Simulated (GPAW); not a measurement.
# A worked fit of the energy against the mesh, with one run withheld: CdSe (R3m, 2 atoms in the cell)

```xyz
2
Lattice="0.0000 3.0401 3.0401 3.0401 0.0000 3.0401 3.0401 3.0401 0.0000" Properties=species:S:1:pos:R:3 pbc="T T T"
Cd     0.0289     0.0289     0.0289
Se     1.5201     1.5201     1.5201
```

Method: LDA (Perdew-Wang 92), GPAW PAW datasets LDA (gpaw-data 1.0.1) (plane waves; GPAW).

Base settings: mode = pw; ecut = 600 eV; xc = LDA; kpts = 4 4 4; mesh shift (steps) = 0 0 0; occupations.name = fermi-dirac; occupations.width = 0.01 eV; nbands = -6; convergence.forces = 0.001 eV/Å; convergence.bands = -4.

The last step of the ladder, which sets the zero, is kpts = 20 20 20.

The starting cell has typed, rounded lattice constants, without a prior relaxation at this level. Its lattice was rescaled by up to half a per cent. One atom was moved a little off its site on purpose.

In a gapped crystal the sum over the mesh converges exponentially with the size of the supercell that the mesh stands for: ln(ΔF) = a + b·N.

```
kpts   divisions along the first axis  F less the last step's (meV/atom)  ln of it
-----  ------------------------------  ---------------------------------  --------
4 4 4                               4                              28.89     3.363
5 5 5                               5                               8.74     2.168
6 6 6                               6                               3.13     1.141
7 7 7                               7                                  ?         ?
8 8 8                               8                               0.60    -0.511
```

Task: Fit the line to the 4 rows given and predict the withheld one.

Result: Means: x̄ = 5.7500, ȳ = 1.5403. Σ(x − x̄)(y − ȳ) = -8.376 and Σ(x − x̄)² = 8.750, so b = -0.9572 and a = ȳ − b·x̄ = 7.0442; each further division cuts the miss by a factor of 2.6. The largest residual of the fitted rows is 0.16. At x = 7 the line gives 0.344, that is 1.41 meV/atom. The run gave 1.29 meV/atom, a miss of 0.12 meV/atom (9 %). The table is a window of a longer ladder. The rows were chosen because the form fits them, the withheld one included, so this shows the method and is no test of the form.

Left out of this page: 10 runs of the series outside the window shown, repeating another row's setting, or not comparable.
